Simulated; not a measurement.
Defect: Ti vacancy in TiRu (Pm-3m), neutral cell. Calculation: PBE, PAW (plane waves to 420 eV).

Settings: 36 host sites, the relaxed PBE lattice, a 2×2×3 k-point mesh shifted by half a step, smearing 0.10 eV, spin-restricted, no image-charge correction. Static, classical nuclei. Forms of the defect that were not tried may lie lower.

Barriers: single points on a 3×3×5 k-point mesh shifted by half a step at the bands' geometries (they differ from the bands' own by up to 0.10 eV, and are uncertain by about as much).

The step: Ru moves across to the other sublattice, leaving an antisite beside a new vacancy. Atoms about the jump, Cartesian Å from the middle of the jump, before and after:

```
atom     x0     y0     z0     x1     y1     z1
----  -----  -----  -----  -----  -----  -----
Ru1    0.72   0.72  -0.72  -0.72  -0.72   0.72
Ti2   -0.83  -0.83  -2.25  -0.79  -0.79  -2.12
Ti3    2.18  -0.83   0.83   2.13  -0.79   0.79
Ti4   -0.83   2.18   0.83  -0.79   2.13   0.79
Ru5   -2.38   0.72  -0.72  -2.42   0.73  -0.73
Ru6    0.72  -2.38  -0.72   0.73  -2.42  -0.73
Ru7    0.72   0.72   2.38   0.72   0.72   2.42
Ti8   -0.83   2.23  -2.25  -0.83   2.25  -2.24
Ti9    2.23  -0.83  -2.25   2.25  -0.82  -2.24
Ti10   2.24   2.24   0.83   2.24   2.24   0.84
Ru11  -2.38  -2.38  -0.72  -2.38  -2.38  -0.73
Ru12  -2.38   0.72   2.38  -2.37   0.72   2.39
Ru13   0.72  -2.38   2.38   0.72  -2.37   2.39
Ti14   2.23   2.23  -2.25   2.21   2.21  -2.19
Ru15   0.70   3.79  -0.70   0.71   3.78  -0.70
Ru16   3.79   0.70  -0.70   3.78   0.71  -0.70
```

Problem. Where do these atoms stand at the saddle point, and how high is it?

Solution. 
```
atom      x      y      z
----  -----  -----  -----
Ru1    0.04   0.04  -0.14
Ti2   -0.86  -0.87  -2.38
Ti3    2.28  -0.86   0.87
Ti4   -0.86   2.28   0.87
Ru5   -2.45   0.74  -0.73
Ru6    0.74  -2.45  -0.73
Ru7    0.73   0.72   2.42
Ti8   -0.79   2.19  -2.19
Ti9    2.20  -0.80  -2.20
Ti10   2.20   2.20   0.81
Ru11  -2.34  -2.34  -0.72
Ru12  -2.37   0.71   2.35
Ru13   0.71  -2.37   2.35
Ti14   2.23   2.23  -2.24
Ru15   0.70   3.77  -0.70
Ru16   3.77   0.70  -0.70
```
It lies 1.90 eV above the start and 0.92 eV above the end. The saddle point's order was not checked, and it lies on a symmetry element of the cell, where a band can be held.
